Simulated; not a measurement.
Consider this model of amorphous Ti10Al12O38.

```xyz
60
Lattice="9.0980 0.0000 0.0000 0.0000 9.0980 0.0000 0.0000 0.0000 9.0980" Properties=species:S:1:pos:R:3 pbc="T T T"
Ti     9.0315     1.8130     5.9893
Ti     3.0778     3.1408     5.1605
Ti     8.2791     6.5687     3.3624
Ti     7.1198     8.9113     2.0333
Ti     1.1923     0.8872     1.4051
Ti     3.3932     2.9284     8.8523
Ti     6.5039     3.4659     3.8498
Ti     3.8720     7.9061     6.4043
Ti     6.2704     4.3337     0.6843
Ti     4.5555     8.8862     0.3443
Al     2.8938     6.0523     8.7648
Al     8.4880     4.6341     5.9485
Al     4.7679     1.6737     2.5864
Al     1.8491     6.3207     4.6173
Al     0.0042     3.0067     8.6107
Al     2.6721     7.2972     2.4242
Al     7.2586     0.1775     7.4893
Al     0.0578     7.2585     0.0141
Al     6.2189     0.2335     5.0674
Al     2.6897     0.3786     4.4452
Al     5.5737     3.1209     6.7921
Al     6.5954     6.4857     7.4541
O      7.2298     5.0989     3.1832
O      2.1649     9.0336     2.7724
O      6.1509     1.4478     6.5700
O      6.3746     0.0266     0.0327
O      6.0033     5.9705     9.0604
O      3.4890     7.3108     0.8444
O      5.1325     3.6304     5.0715
O      3.3796     2.0685     3.6322
O      3.6153     2.9763     6.9879
O      1.5158     2.4689     0.3086
O      5.9244     7.8676     6.4778
O      1.7033     1.6264     5.3954
O      8.5549     1.0171     1.9493
O      1.1678     5.9876     8.8231
O      3.7018     6.2833     7.2047
O      3.3964     4.5172     0.4330
O      8.5498     1.4524     7.8609
O      5.4902     3.1900     8.5778
O      4.3879     0.0246     4.9392
O      2.1326     4.5535     4.9561
O      6.3139     1.5251     3.6895
O      7.9795     3.8886     0.5076
O      7.1408     8.0445     3.7365
O      8.0916     0.3294     5.6513
O      1.0862     8.7073     0.2659
O      8.1226     3.1636     4.8978
O      9.0708     6.0631     5.0927
O      1.0335     6.5987     2.9065
O      2.1587     7.9842     5.4882
O      5.5416     3.3207     2.2051
O      5.1910     9.0161     2.1952
O      3.7316     9.0536     7.8210
O      3.4299     6.5597     3.7697
O      8.0226     7.5553     7.7998
O      3.8519     1.5012     0.9429
O      8.0645     7.3755     1.5043
O      6.8798     4.8751     6.6885
O      0.3619     3.6264     7.0066
```

Calculation: PBE, scalar-relativistic without spin-orbit coupling (plane waves to 420 eV, PAW).

The cell was made by melting and quenching with the CHGNet potential and then relaxed with DFT. O atoms were pushed apart under 1.9 Å during the dynamics, to hinder bonds among them. The hot cell started wider than the set density and was brought back towards it in steps. It is the lowest in DFT energy of 2 quenches. It is a model cell: composition and starting density were chosen by hand, and all elements were melted together. No dispersion term was used. A short ab initio anneal came between quench and relaxation. Its density started from a set value of 3.11 and ended at 3.11 g/cm³. The quench (nominally 280 K/ps over its main leg) was far faster than any real one, so the model tends to hold more defects than a real film. Values belong to this one cell and scatter from quench to quench. The volume was held where the preparation left it, at a PBE pressure of 0.1 GPa. Stress components on the final sampling reach 2.6 GPa.

Cut-offs for bonds: Ti-Ti 3.12 Å, Ti-Al 2.89 Å, Ti-O 2.30 Å, Al-Al 2.66 Å, Al-O 2.34 Å, O-O 1.58 Å. Two cations that share two anions don't count as bonded, nor two that share one unless they lie closer than Ti-Ti 3.04 Å, Ti-Al 2.81 Å, Al-Al 2.59 Å.

**Question.** Give the coordination numbers, mean bond lengths and angles.

**Answer.** 
| Property | Result |
|---|---|
| Mean coordination of Ti by anions | 4.80 (2 with 4, 8 with 5) |
| Mean coordination of Al by anions | 4.67 (6 with 4, 4 with 5, 2 with 6) |
| Mean coordination of O | 2.74 (11 with 2, 26 with 3, 1 with 4) |
| Mean Al-O bond | 1.858 Å (spread 0.103 Å, 56 counted) |
| Mean Ti-O bond | 1.917 Å (spread 0.102 Å, 48 counted) |
| Bond angle at Ti | mean 106.2°, spread 23.2° |
| Bond angle at Al | mean 106.8°, spread 23.4° |
| Bond angle at O | mean 116.9°, spread 19.1° |

**Question.** List the pairs of like atoms that count as bonded by the rules above.

**Answer.** There are none by these rules.
